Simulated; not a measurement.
# Response to strain in PbBrF

The parent structure is PbBrF in the PbFCl type structure (space group P4/nmm, No. 129; a model cell).

```yaml
crystal:
  lattice:
    - [4.11746, 0.00000, 0.00000]
    - [0.00000, 4.11746, 0.00000]
    - [0.00000, 0.00000, 7.39665]
  atoms:
    - { symbol: Pb, position: [0.50000, 0.00000, 0.19719] }
    - { symbol: Pb, position: [0.00000, 0.50000, 0.80281] }
    - { symbol: Br, position: [0.50000, 0.00000, 0.64457] }
    - { symbol: Br, position: [0.00000, 0.50000, 0.35543] }
    - { symbol: F, position: [0.00000, 0.00000, 0.00000] }
    - { symbol: F, position: [0.50000, 0.50000, 0.00000] }
```

Cartesian axes are those of the cell as printed.

Strains are applied to the cell and any free atomic positions relax; under biaxial strain the out-of-plane vector relaxes too.

The values are results of PBEsol-D3(BJ) (PAW, no SOC), not measurements.

Candidates:
(a) biaxial strain −2.40 %, plane normal [001], relaxed out of plane
(b) biaxial strain +0.84 %, plane normal [001], relaxed out of plane
(c) biaxial strain +1.89 %, plane normal [001], relaxed out of plane
(d) biaxial strain +0.75 %, plane normal [001], relaxed out of plane

Task: Order them by out-of-plane strain, lowest first.

Result: (c) biaxial strain +1.89 %, plane normal [001], relaxed out of plane (-2.57 %), (b) biaxial strain +0.84 %, plane normal [001], relaxed out of plane (-1.17 %), (d) biaxial strain +0.75 %, plane normal [001], relaxed out of plane (-1.04 %), (a) biaxial strain −2.40 %, plane normal [001], relaxed out of plane (+3.77 %)

Whether these cells are dynamically stable was not tested.
